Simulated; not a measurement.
Start of a relaxation of Ga(As,Sb) alloy cell Ga8As5Sb3 (zinc blende start), prepared with a machine-learned potential:

```
CELL_PARAMETERS angstrom
      0.00000     5.92707     5.92707
      5.92632     0.00075     5.92632
      5.92707     5.92707     0.00000
ATOMIC_POSITIONS crystal
  Ga 0.99927 0.00220 0.99927
  Ga 0.99656 0.01595 0.49374
  Ga 0.01098 0.48800 0.01098
  Ga 0.01098 0.48800 0.49005
  Ga 0.49374 0.01595 0.99656
  Ga 0.49375 0.01595 0.49375
  Ga 0.49005 0.48800 0.01098
  Ga 0.50556 0.48331 0.50556
  As 0.12515 0.12135 0.12515
  As 0.12515 0.12135 0.62836
  As 0.12293 0.63120 0.12293
  Sb 0.12138 0.62889 0.62486
  As 0.62836 0.12135 0.12515
  As 0.62642 0.12075 0.62642
  Sb 0.62486 0.62889 0.12138
  Sb 0.62486 0.62889 0.62486
```

These are PBE (plane waves to 420 eV, PAW) values and carry that method's errors. No spin–orbit coupling. Its k-point mesh 4×4×4, Fermi–Dirac width 0.01 eV.

Held fixed: nothing of the cell; free forces relaxed under 0.03 eV/Å.

Question: What does it relax into, and how much energy is released?

Answer: The energy falls by 0.057 eV, and the end has space group R3m, which the start had and the run cannot lower.

```
CELL_PARAMETERS angstrom
      0.00000     5.92746     5.92746
      5.92952    -0.00207     5.92952
      5.92746     5.92746     0.00000
ATOMIC_POSITIONS crystal
  Ga 0.99911 0.00267 0.99911
  Ga 0.99681 0.01338 0.49490
  Ga 0.00940 0.49061 0.00940
  Ga 0.00940 0.49061 0.49059
  Ga 0.49490 0.01338 0.99681
  Ga 0.49490 0.01338 0.49490
  Ga 0.49059 0.49061 0.00940
  Ga 0.50532 0.48405 0.50532
  As 0.12513 0.12604 0.12513
  As 0.12513 0.12604 0.62369
  As 0.12496 0.62511 0.12496
  Sb 0.12525 0.62481 0.62497
  As 0.62369 0.12604 0.12513
  As 0.62545 0.12365 0.62545
  Sb 0.62497 0.62481 0.12525
  Sb 0.62497 0.62481 0.62497
```
